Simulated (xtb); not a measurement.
xtb 6.7.1, GFN2-xTB: Al(OEt)2 (CC[O][Al][O]CC), charge 0, multiplicity 2, 17 atoms. The geometry is a generated start, not checked to be a minimum at this level.

```
Property                                                                                                       Result
------------------------  -------------------------------------------------------------------------------------------
method                                                                                                       GFN2-xTB
--acc                                                                                                     1 (default)
--etemp (K)                                                                                             300 (default)
detailed input (--input)  none: ANC optimiser, Lindh (1995) Hessian, microcycle=20, maxdispl=1.0, hlow=0.01 (default)
basis functions                                                                                                    44
valence electrons                                                                                                  41
```

```xyz
17

Al     0.0132     0.1011     0.0481
O     -1.3517    -0.5025     0.7732
C     -2.5034    -0.9885     1.4154
C     -3.0032    -0.0026     2.4626
H     -3.2786    -1.1587     0.6591
H     -2.2599    -1.9484     1.8877
H     -3.2457     0.9476     1.9919
H     -3.8916    -0.3997     2.9502
H     -2.2297     0.1672     3.2090
O      1.4520    -0.0250    -0.7703
C      2.6428    -0.1372    -1.5057
C      2.8590     1.0848    -2.3883
H      3.4761    -0.2469    -0.8019
H      2.5886    -1.0405    -2.1245
H      2.8828     1.9864    -1.7778
H      3.8022     0.9922    -2.9239
H      2.0471     1.1708    -3.1048
```

Charge 0 and multiplicity 2 are set for this test and not shown to be the ground state. GFN-xTB has no spin term: --uhf 1 sets the occupations alone.

The structure is relaxed from this start with --opt LEVEL for the levels crude, sloppy, loose, lax, normal, tight, vtight, extreme, once each. Up to the end of the extreme run atoms move by at most 0.97 Å along an axis.

Which level is enough to come within 5 meV of the tightest end point?

normal: 15 cycles against 65, ending 2.4 meV above.

```json
[
 {"level": "crude", "cycles": "1", "energy above the extreme run (meV)": "9.6", "gradient norm (eV/Å)": "0.18"},
 {"level": "sloppy", "cycles": "1", "energy above the extreme run (meV)": "9.6", "gradient norm (eV/Å)": "0.18"},
 {"level": "loose", "cycles": "1", "energy above the extreme run (meV)": "9.6", "gradient norm (eV/Å)": "0.18"},
 {"level": "lax", "cycles": "4", "energy above the extreme run (meV)": "7.9", "gradient norm (eV/Å)": "0.12"},
 {"level": "normal", "cycles": "15", "energy above the extreme run (meV)": "2.4", "gradient norm (eV/Å)": "0.027"},
 {"level": "tight", "cycles": "22", "energy above the extreme run (meV)": "1.9", "gradient norm (eV/Å)": "0.0096"},
 {"level": "vtight", "cycles": "26", "energy above the extreme run (meV)": "1.9", "gradient norm (eV/Å)": "0.0043"},
 {"level": "extreme", "cycles": "65", "energy above the extreme run (meV)": "—", "gradient norm (eV/Å)": "0.0026"}
]
```
